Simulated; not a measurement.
**A computed series for KNbO3: pressure series**

The parent structure is KNbO₃ in the cubic perovskite structure (space group Pm-3m, No. 221; a = 4.027 Å).

Cell and atoms are relaxed at each pressure.

Computed with an electronic-structure code, PBE, PAW, cutoff 420 eV, no spin-orbit coupling, earlier PAW set.

```tsv
pressure (GPa)	band gap (eV)
-2	1.51
-1	?
0	1.53
7	1.61
15	1.68
```

### Question
Fit E_g = E₀ + αP + βP² to the rows shown and predict the withheld row.

### Answer
Least squares on the printed values gives E₀ = 1.53 eV, α = 11.9 meV/GPa, β = -0.13 meV/GPa² (largest residual 0.00 eV); this predicts 1.52 eV, and the run gives 1.52 eV, in agreement.

Load acts through the strain it causes; cell and atoms are relaxed under it. No phonon test of stability was made. No other phases were tried under pressure. Many cubic perovskites are stable only at high temperature; tilts and polar distortions were not tested. This is not the structure that KNbO3 has at room temperature and ambient pressure.
